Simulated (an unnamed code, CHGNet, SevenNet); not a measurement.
How well does each level of theory give the elastic constant C44 of white tin (β-Sn)?

Reference value: 21.9 GPa (measured, temperature not stated, no zero-point or thermal correction; as tabulated in Blaschke (2018), arXiv:1804.01586).

| level (code) | value (GPa) | cell (Å³/atom) |
|---|---|---|
| CHGNet-r²SCAN (CHGNet), relaxed out of the white-tin structure | 7.0 | 33.01 |
| SevenNet-l3i5 (SevenNet) | 8.2 | 28.37 |
| LDA (unnamed code) | 25.2 | 26.17 |
| PBE (unnamed code) | 19.4 | 28.41 |
| PBEsol (unnamed code) | … | 26.88 |

**Question.** What belongs in the gaps?

**Answer.** 
- PBEsol (unnamed code), value (GPa): 23.1

Differences against the reference: CHGNet-r²SCAN -68 %, SevenNet-l3i5 -63 %, LDA +15.1 %, PBE -11.4 %, PBEsol +5.5 %.

The reference's temperature isn't stated, so close values are not ranked against it. Off by more than 25 % (a bound picked here): CHGNet-r²SCAN (-68 %), SevenNet-l3i5 (-63 %). CHGNet-r²SCAN doesn't hold white tin: its cell relaxed until c was nearly as long as a, while in white tin c is little more than half of a. Its value is thus that of another structure.

The reference has no zero-point or thermal correction, while the calculations are for a static lattice, so the differences are not the levels' errors alone. A static lattice is as a rule stiffer than a warm one, by over a tenth in soft solids.  Each level is taken at its own relaxed cell. The unnamed code's density-functional and Hartree–Fock values are scalar-relativistic unless marked +SOC, with PAW data made under PBE.

Machine-learned potentials (CHGNet-r²SCAN, SevenNet-l3i5) are trained on DFT data, which may include these solids.

Differences are worked out from the printed values.
